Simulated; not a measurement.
# (Ge)2/(CuI)2 zinc blende (110) superlattice on Ge (the substrate's cell is 0.3 % off cubic on its mesh, so the two in-plane strains differ)

A (110) superlattice of 2 layers of Ge and 2 of CuI (Ge in the diamond structure, CuI in zinc blende), in-plane lattice that of Ge; the cell holds Ge4Cu2I2; the substrate's cell, relaxed on its own mesh, departs from cubic by 0.3 %.

Method: PBE (plane waves to 420 eV, PAW). Spin–orbit coupling is left out; PBE gaps are too small against experiment; with elements this heavy it can move edges by tenths of an eV. Its k-point mesh 8×6×4, Fermi–Dirac width 0.01 eV.

- period = 8.74 Å
- in-plane lattice vector = 4.078 Å
- strain of bulk CuI held on this lattice, in plane and along the normal = -5.15 and -5.42 %, then +5.01 %
- PBE gap of the superlattice over the k-point mesh alone = 0.28 eV

```yaml
crystal:
  lattice:
    - [4.07765, 0.00000, 0.00000]
    - [0.00000, 5.75065, 0.00000]
    - [0.00000, 0.00000, 8.74034]
  atoms:
    - { symbol: Ge, position: [0.00000, 0.00801, 0.03759] }
    - { symbol: Ge, position: [0.50000, 0.23838, 0.98041] }
    - { symbol: Ge, position: [0.50000, 0.50801, 0.20114] }
    - { symbol: Ge, position: [0.00000, 0.73838, 0.25832] }
    - { symbol: Cu, position: [0.00000, 0.98456, 0.47126] }
    - { symbol: I, position: [0.50000, 0.26905, 0.49504] }
    - { symbol: Cu, position: [0.50000, 0.48456, 0.76746] }
    - { symbol: I, position: [0.00000, 0.76905, 0.74369] }
```
